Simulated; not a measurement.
**Worked energetics: Si(100)-2x1:H with two SH**

Periodic model of Si(100)-2x1:H with two SH, 5 layers (cell 7.7 x 15.3 Å; k mesh 2x1x1). Method: PBE-D3(BJ) (plane waves to 420 eV, PAW). The slab states were run without spin polarisation. Energies are electronic; tops by NEB or saddle search, between relaxed ends that need not be the lowest states, on an unconverged cell and mesh. A partial Hessian shows a single imaginary mode at the top, within the atoms moved.

Elementary step: the surface fragment of SiF4 exchanges a second ligand with a neighbouring S-H group, starting from the surface left by an earlier step (SiF4 exchanges a ligand with a surface S-H group and HF forms), after HF has left.

Total energies of the cell in eV (only differences have meaning):

```
state               energy (eV)
------------------  -----------
start                -30674.050
top of the barrier   -30671.958
end                  -30673.382
```

Q: Work out the barrier, the reaction energy, the back barrier, the rate at 673 K and the temperature at which it reaches one per second, for an assumed prefactor of 1e13 per second.

A: Barrier = -30671.958 - (-30674.050) = 2.09 eV. Reaction energy = -30673.382 - (-30674.050) = +0.67 eV. Back barrier = -30671.958 - (-30673.382) = 1.42 eV.
With an assumed prefactor of 1e13 per second, the rate at 673 K (kT = 0.0580 eV) is 1e13 x exp(-2.09 / 0.0580) = about 10^-2.7 per second, and it reaches one per second at T = 2.09 / (8.617e-5 x ln 1e13) = about 810 K. A hydrogen atom moves in this step, so zero-point energy and tunnelling, left out here, usually make it faster, above all at low temperature.
